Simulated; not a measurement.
A thermal frame of KZnF3 (cubic perovskite), cell K8Zn8F24, started from the crystal [in the run: it stayed crystalline; mean temperature 997 K (target 1050 K); density 3.32 g/cm³, volume +22 % from the start crystal's; mean pressure -0.8 GPa against a target of 0], from MD with PBE at 1050 K. The numbers are results of r2SCAN (plane waves, PAW), not measurements.

```yaml
plane_wave_cutoff: 500 eV
k-points: Γ only
Fermi-Dirac width: 0.090 eV
spin: not polarised; no spin-orbit coupling
```

A check of the k-sampling: on the last frame of the same run a denser mesh moved the PBE forces by 0.008 eV/Å rms, the static pressure by 0.02 GPa and the free energy by -1 meV/atom.

```xyz
40
Lattice="8.6488 0.0000 0.0000 0.0000 8.6488 0.0000 0.0000 0.0000 8.6488" Properties=species:S:1:pos:R:3:forces:R:3 pbc="T T T"
F     1.6319    0.1073    1.5614  -0.072   0.458   0.885
F    -0.2798    2.3803    2.3891   1.177   0.047  -0.342
F     1.3466    1.7000   -0.4742   0.914   0.785  -0.437
K     0.2803   -0.5750   -0.5186  -0.100  -0.157  -0.225
Zn    1.9626    1.8234    2.1865   0.324   0.265   0.093
F     2.2122   -0.9048    5.8850   0.059  -0.466   0.403
F    -0.0875    2.0109    5.9150   0.417  -0.817   0.748
F     1.9599    2.0016    4.3036   0.436  -0.133  -0.462
K     0.0284    0.1407    3.9139  -0.030  -0.103   0.858
Zn    2.1661    2.0812    6.4369  -0.970  -0.730  -0.560
F     2.9523    3.4189    1.9912  -0.840   0.331  -0.180
F     0.1918    6.1715    2.2862   0.622  -0.426  -0.072
F     2.2546    6.0094   -0.0802  -0.136  -0.405   0.064
K     0.0905    4.1276   -0.0568  -0.010  -0.214  -0.215
Zn    2.1901    5.9786    2.2735  -0.641  -0.358   0.124
F     1.9113    4.1372    6.3503   0.190  -1.236   0.651
F    -0.2882    6.3012    6.2870   0.352  -0.406   0.171
F     2.5860    5.4814    4.2456  -0.556  -0.044  -1.568
K    -0.1152    4.1294    4.5707   0.463  -0.299  -0.339
Zn    2.5844    5.8733    6.1716  -0.096   1.737   0.044
F     6.6455   -0.5171    2.3991   0.376  -0.361  -0.241
F     4.7342    1.2823    2.0800   0.439   0.738  -0.060
F     6.6074    1.9174   -0.0142  -0.011  -0.020  -0.084
K     4.2939   -0.2886    0.0254  -0.081   0.184  -0.203
Zn    6.5897    1.9591    2.0949  -1.760  -0.461   0.183
F     6.3935   -0.0621    6.0772   0.394  -0.110   0.656
F     4.0117    1.3083    6.2497  -0.679   1.237   0.565
F     6.3778    1.8680    4.2485   0.295   0.086  -0.750
K     4.7348   -0.2826    4.2420  -0.477  -0.215  -0.013
Zn    6.6052    1.7149    6.6440   0.977   0.318  -1.072
F     6.2696    4.3974    1.7013   0.900   0.717   0.804
F     3.5978    7.0342    2.0310   1.245   0.046   0.295
F     6.1191    6.6216   -0.4851   0.465  -0.541   0.210
K     4.6559    4.5816   -0.0510  -0.636  -0.242   0.043
Zn    6.8775    6.2692    2.4942  -0.642  -0.941  -0.328
F     6.8446    3.7197    6.3312  -1.241   0.614   1.022
F     4.5986    5.8038    6.0042  -0.272  -0.326   0.669
F     6.5294    5.7179    4.3034   0.040   0.262  -0.422
K     4.4446    3.2858    4.4315  -0.333   0.650  -0.339
Zn    6.5525    5.8468    6.4252  -0.499   0.536  -0.578
```

| Item | Result |
|---|---|
| free energy on this k-sampling (the code's own zero, frozen cores included) | -58413.9 eV |
| static pressure (no kinetic part) | -3.62 GPa |
| rms force component | 0.591 eV/Å |
| largest force | 1.83 eV/Å on atom 25 |
| Kohn-Sham gap at the supercell's Γ point | 3.91 eV |

Static stress tensor (GPa, compression positive):
```
-2.74  -0.29   0.43
-0.29  -3.63  -0.74
 0.43  -0.74  -4.48
```
